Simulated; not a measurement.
# orthorhombic CsPbBr3: the defect Br interstitial

Level of theory: PBE, PAW (plane waves to 420 eV). The supercell holds 80 host sites (2×1×2 repeats of a cell of 20 atoms), with a 1×2×1 shifted k-point sampling for the final energies. Site at the start: void with 3Br nearest, no. 1. Charged cells carry a point-charge image correction with potential alignment at far atoms. Dielectric constants: PBE linear response of the host. Host gap at this level: 2.12 eV. Finite-size and sampling errors can reach tenths of an eV here.  Spin–orbit coupling is left out, which matters for these heavy elements. Each state is the lowest found from its start.

In at least one state atoms left their starting sites on relaxation (a large move, or an atom on the emptied site), so the name describes the start.

The name describes the start; the neighbours show where the atoms ended.

Charges with a result: +1, 0, −1. Others weren't obtained, and one of them could lie lower, also by skipping a charge.

| charge | moment (μB) | point group | largest move off a lattice site (Å) | neighbours of the last Br atom of the defect at the end (Å) | image correction with alignment (eV) |
|---|---|---|---|---|---|
| +1* | not spin-polarised | C1 | 1.34 | Pb 2.98, Pb 3.02 | – |
| 0* | quenched | – | 1.30 | Pb 2.98, Pb 3.04 | – |
| −1 | not spin-polarised | C1 | 1.29 | Pb 2.98, Pb 3.06 | -0.03 |

* From this start, at this level, the carrier isn't localised at the defect: at charge +1 holes occupy the valence band; at charge 0 holes occupy the valence band. Such a state gives no defect level here. Another geometry, such as a Br trimer at charge +1, could still bind the holes and lie lower.

Point groups are those of the whole cell at tolerances of 0.03 and 0.1 Å ("near" where only the looser one holds); none is given for unsettled states.

Starting moments that weren't kept: charge 0 began with 1 μB and ended with 0.0.

Flagged in the runs: a host whose relaxation on this sampling wasn't shown to rest, a strain field that reaches the edge of the cell.
